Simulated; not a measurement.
**PbSe (rock salt type) under epitaxial strain on (001)**

In-plane vectors held, the normal and the atoms relaxed at PBE; strains carry about 0.1 % of mesh error. Materials are held in the type named, stable or not.

Levels used, each named beside its values: PBE (plane waves to 420 eV, PAW); r2SCAN (plane waves to 500 eV, PAW); PBE with spin-orbit coupling (plane waves to 420 eV, PAW); HSE06 (plane waves to 420 eV, PAW); HSE06 with spin-orbit coupling (plane waves to 420 eV, PAW). Geometries and values that name no level are of the first. Values not marked SOC have no spin–orbit coupling. HSE06 ran on meshes of its own (5×5×3, 4×4×3, 4×4×4); its edges and gaps are taken over the mesh and over extra points off it, mostly where PBE has its edges.

| in-plane lattice of | strain a1 (%) | strain a2 (%) | strain along the normal (%) | PBE gap (eV) | HSE06 gap (eV) | HSE06+SOC gap (eV) |
|---|---|---|---|---|---|---|
| PbS -3 % | -6.24 | -6.24 | +1.47 | 0.00 | 0.29 | 0.35 |
| PbS | -3.34 | -3.34 | +0.74 | 0.19 | 0.57 | 0.01 |
| SnSe | -2.45 | -2.45 | +0.54 | 0.27 | 0.66 | 0.10 |
| PbS +1 % | -2.38 | -2.38 | +0.52 | 0.28 | 0.66 | 0.11 |
| PbSe -2 % | -1.98 | -1.98 | +0.43 | 0.31 | 0.70 | 0.14 |
| PbSe -1 % | -0.98 | -0.98 | +0.18 | 0.38 | 0.78 | 0.22 |
| PbSe +1 % | +1.02 | +1.02 | -0.27 | 0.48 | 0.90 | 0.34 |
| PbTe -3 % | +2.49 | +2.49 | -0.60 | 0.53 | 0.96 | 0.40 |
| KCl | +2.62 | +2.62 | -0.64 | 0.53 | 0.97 | – |
| CaTe | +2.81 | +2.81 | -0.68 | 0.53 | – | – |
| PbSe +3 % | +3.02 | +3.02 | -0.73 | 0.54 | 0.98 | 0.41 |
| SnTe | +3.10 | +3.10 | -0.75 | 0.54 | 0.98 | – |
| BaS | +3.40 | +3.40 | -0.81 | 0.55 | 0.99 | – |
| PbTe | +5.66 | +5.66 | -1.33 | 0.57 | 1.04 | 0.45 |
